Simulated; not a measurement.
Worked example: self-consistent single point of a (001) slab of Li2Se (cut from a parent of space group no. 225; 6 atoms in the cell)

Method of the run: PBEsol, default PAW files made with PBE (plane waves).

This input was run:

Input:
```yaml
crystal:
  lattice:
    - [4.273578, 0.000000, 0.000000]
    - [-4.273578, 4.273578, 0.000000]
    - [0.000000, 0.000000, 18.464100]
  atoms:
    - { symbol: Li, position: [0.500000, 0.500000, 0.540297] }
    - { symbol: Li, position: [0.500000, 0.000000, 0.540297] }
    - { symbol: Li, position: [0.500000, 0.000000, 0.379114] }
    - { symbol: Li, position: [0.500000, 0.500000, 0.379114] }
    - { symbol: Se, position: [0.000000, 0.000000, 0.620886] }
    - { symbol: Se, position: [0.000000, 0.500000, 0.459708] }
kpoints:
  mp_grid: { grid: [11, 11, 1] }
hamiltonian:
  xc: pbesol
  pseudopotentials: { kind: paw }
efield:
  axis: 3
  dipole_correction: true
scf:
  occupations: { method: gaussian, width: 0.272 }
output:
  forces: true
  eigenvalues: true
```

The program printed (abridged):

```
WARN basis.ecutwfc = 420 eV, the default
WARN dft: RAYON_NUM_THREADS=1 ignored (pool sized by the plan → 1); use --threads N
Pseudopotentials: kind: paw
Pseudopotential: Li, paw, valence charge 3
Pseudopotential: Se, paw, valence charge 16
Crystal: 6 atoms, lattice volume = 337.219 Å³
Basis set: ecut = 420 eV, 6581 PW (Γ), exchange–correlation on 60×90×250 points (8 copies of the dense FFT grid, shifted against one another)
Bands: 28, of which v1, the nominal top of the filled ones, is band 22 counted from 1 (21 counted from 0)
Symmetry: 8 space group operations
Space group: P4mm (ITA 99), of the structure as read, at distance tolerance 7.0e-5 Å
k-points: 21 of 121
PAW frozen core: Se, regenerated for the run's functional, and the local potential with it
Initial density: superposition of atomic densities (neutral atoms: chi_scale 0, normalization atom), corrected by the library's trained network
Initial wavefunctions: pseudopotential atomic-orbital guess
Eigensolver: davidson
Functional: x = pbesol(κ = 0.804, μ = 0.12345679012345678), c = pbesol(β = 0.046)
SCF iter   1: F=—  HF=-11664.027541 eV  |F-HF|=—  |Δ(HF+E_count)|=         —  Δρ=5.03e-3  dr2=1.44e0  ethr=1.77e-3  p=-0.338 e·Å  D=-1.82e-1 V/Å  ΔV_dip=3.35 eV  dr2_dipole=6.53e-1  V_vac-E_F(+/−)=6.82/3.47 eV  ⟨swp⟩=9.4  Hψ=3120  notcnv=0
all-band conjugate gradients solve this SCF's bands
efield: sawtooth ramp at fractional position 0.9500 (placed from the atoms, in the widest stretch of the axis that holds none …
preconditioner: auto → LDOS
SCF iter   2: F=—  HF=-11663.981056 eV  |F-HF|=—  |Δ(HF+E_count)|=   4.65e-2  Δρ=2.31e-3  dr2=2.68e-1  ethr=1.77e-3  p=-0.364 e·Å  D=-1.95e-1 V/Å  ΔV_dip=3.61 eV  dr2_dipole=1.13e-1  V_vac-E_F(+/−)=6.94/3.33 eV  ⟨swp⟩=1.1  Hψ=759  notcnv=0  defer=2
SCF iter   3: F=—  HF=-11663.971155 eV  |F-HF|=—  |Δ(HF+E_count)|=   9.90e-3  Δρ=6.74e-4  dr2=2.22e-2  ethr=6.09e-4  p=-0.356 e·Å  D=-1.91e-1 V/Å  ΔV_dip=3.53 eV  dr2_dipole=9.45e-3  V_vac-E_F(+/−)=6.89/3.36 eV  ⟨swp⟩=1.3  Hψ=573  notcnv=0  defer=2
SCF iter   4: F=—  HF=-11663.970774 eV  |F-HF|=—  |Δ(HF+E_count)|=   3.81e-4  Δρ=2.23e-4  dr2=1.76e-3  ethr=5.04e-5  p=-0.358 e·Å  D=-1.92e-1 V/Å  ΔV_dip=3.55 eV  dr2_dipole=5.73e-4  V_vac-E_F(+/−)=6.89/3.34 eV  ⟨swp⟩=1.1  Hψ=571  notcnv=0  defer=2
SCF iter   5: F=—  HF=-11663.970753 eV  |F-HF|=—  |Δ(HF+E_count)|=   2.10e-5  Δρ=8.24e-5  dr2=6.41e-5  ethr=3.99e-6  p=-0.358 e·Å  D=-1.92e-1 V/Å  ΔV_dip=3.55 eV  dr2_dipole=9.64e-6  V_vac-E_F(+/−)=6.89/3.34 eV  ⟨swp⟩=1.9  Hψ=608  notcnv=0  defer=2
SCF iter   6: F=—  HF=-11663.970732 eV  |F-HF|=—  |Δ(HF+E_count)|=   2.10e-5  Δρ=2.60e-5  dr2=4.23e-6  ethr=1.46e-7  p=-0.358 e·Å  D=-1.92e-1 V/Å  ΔV_dip=3.54 eV  dr2_dipole=8.01e-7  V_vac-E_F(+/−)=6.89/3.35 eV  ⟨swp⟩=2.7  Hψ=1099  notcnv=0  defer=1
SCF iter   7: F=—  HF=-11663.970733 eV  |F-HF|=—  |Δ(HF+E_count)|=   5.85e-7  Δρ=8.73e-6  dr2=1.72e-6  ethr=9.62e-9  p=-0.358 e·Å  D=-1.92e-1 V/Å  ΔV_dip=3.54 eV  dr2_dipole=2.51e-7  V_vac-E_F(+/−)=6.89/3.35 eV  ⟨swp⟩=2.0  Hψ=1042  notcnv=0  defer=1
SCF iter   8: F=—  HF=-11663.970733 eV  |F-HF|=—  |Δ(HF+E_count)|=   2.92e-7  Δρ=5.16e-6  dr2=8.04e-7  ethr=3.92e-9  p=-0.358 e·Å  D=-1.92e-1 V/Å  ΔV_dip=3.54 eV  dr2_dipole=1.54e-7  V_vac-E_F(+/−)=6.89/3.35 eV  ⟨swp⟩=2.4  Hψ=933  notcnv=0  defer=1
SCF iter   9: F=-11663.970733 eV  HF=-11663.970733 eV  |F-HF|=4.85e-9  |Δ(HF+E_count)|=   2.72e-8  Δρ=1.56e-6  dr2=3.78e-8  ethr=2.27e-10  p=-0.357 e·Å  D=-1.92e-1 V/Å  ΔV_dip=3.54 eV  dr2_dipole=5.28e-9  V_vac-E_F(+/−)=6.89/3.35 eV  ⟨swp⟩=11.7  [...]
WARN: efield: at this solve's end the planar-averaged density reaches 3.86e-5 e/Å³ inside the ramp window [0.8958, 0.1042] (bound 1e-5 e/Å³), and -1.07e-5 e/Å³ …
SCF 1 converged in 9 iterations: F = -11663.970733 eV  dr2 = 3.78e-8
SCF converged after 9 iterations
Free energy (F): -11663.970733 eV
Harris-Foulkes:  -11663.970733 eV  (|F-HF|=4.85e-9)
Internal energy: -11663.790802 eV  (E = F + TS)
E sigma→0 (E₀):  -11663.880768 eV
Entropy (-TS):   -0.179931 eV (-29.989 meV/atom)
Fermi energy:    -1.926922 eV
Dipole field:    D = -0.191738 V/Å  (p = -0.357321 e·Å, saw-weighted, corrected)
Work function:   Φ+ = 6.8917 eV   Φ− = 3.3508 eV
Levels:          The Fermi level and band energies are counted from a zero that moves with the ramp; work functions are not
Vacuum region:   at the solve's end the planar-averaged density reaches 3.86e-5 e/Å³ inside the ramp window [0.8958, 0.1042] (bound 1e-5 e/Å³), and -1.07e-5 …
--- Per-component energies (eV) ---
  E_band       = -1455.063885
  E_kinetic    = 322.680974
  E_local      = -20112.266266  (includes V_loc(G=0)·N_el)
  E_nonlocal   = -1318.485935
  E_hartree    = 9754.627875
  E_xc         = -246.934310
  E_vxc        = -248.352632  (∫ρ·V_xc dr)
  E_paw        = -3813.911433  (= ΣΔE_a)
  E_vpaw       = 389.166986  (= ΣTr[D̂ρ^β])
  E_aug_tail   = -0.001170  (compensation charges beyond the density's cutoff)
  E_efield     = 0.034256  (sawtooth field / dipole correction)
  E_vefield    = 2.921863  (∫n·V_field dr)
  E_ewald      = 3748.448306
  E_core_change = 2.016901  (= ΣΔE_core)
  E_smearing   = -0.179931  (= −TS)
  E_closure    = -0.000000  (closes the sum)
  Σ components = -11663.970733   (vs F -11663.970733, Δ=0.00e0)
--- Forces (eV/Å), atoms counted from 1 ---
  atom   1  Li    -0.00000000     0.00000000     0.64011126
  atom   2  Li     0.00000000     0.00000000     0.64011126
  atom   3  Li     0.00000000     0.00000000     0.41666821
  atom   4  Li     0.00000000     0.00000000     0.41666821
  atom   5  Se     0.00000000     0.00000000    -0.83686231
  atom   6  Se    -0.00000000     0.00000000    -1.27655452
  max |Σ_I F_I| component: 1.42e-4 eV/Å
--- Band table (eV; the first three rows and the last of 21) ---
  k-point 0: bands = ["-49.4949", "-49.4941", "-49.4941", "-49.4809", "-49.4754", "-48.7813", "-48.7663", "-47.7845", "-47.7822", "-47.7511", "-47.7511", "-47.7381", "-46.5220", "-46.5057", "-14.9315", "-12.6935", "-5.3646", "-4.6077", "-4.6077", [...]
  k-point 1: bands = ["-49.4949", "-49.4942", "-49.4941", "-49.4809", "-49.4754", "-48.7810", "-48.7666", "-47.7845", "-47.7822", "-47.7511", "-47.7511", "-47.7381", "-46.5216", "-46.5060", "-14.9219", "-12.6855", "-5.3596", "-4.7879", "-4.5854", [...]
  k-point 2: bands = ["-49.4949", "-49.4943", "-49.4941", "-49.4808", "-49.4754", "-48.7801", "-48.7674", "-47.7845", "-47.7822", "-47.7512", "-47.7511", "-47.7381", "-46.5206", "-46.5069", "-14.8957", "-12.6641", "-5.3614", "-5.1710", "-4.5237", [...]
  k-point 20: bands = ["-49.4948", "-49.4946", "-49.4946", "-49.4803", "-49.4754", "-48.7736", "-48.7733", "-47.7841", "-47.7823", "-47.7514", "-47.7514", "-47.7381", "-46.5135", "-46.5132", "-14.7030", "-12.4944", "-5.6145", "-5.5959", "-5.2408", [...]
```

The run converged in 9 iterations.

The starting cell comes from a database of computed structures (which also holds hypothetical and non-ambient phases and stackings), without a prior relaxation at this level. The slab is cut from that crystal, and its faces are unrelaxed. Its lattice was rescaled in the plane by a random factor within 2.5 % of one. Spin polarisation is off, though cut faces can carry moments; the slab shows no gap. Forces in this geometry exceed 1 eV/Å.
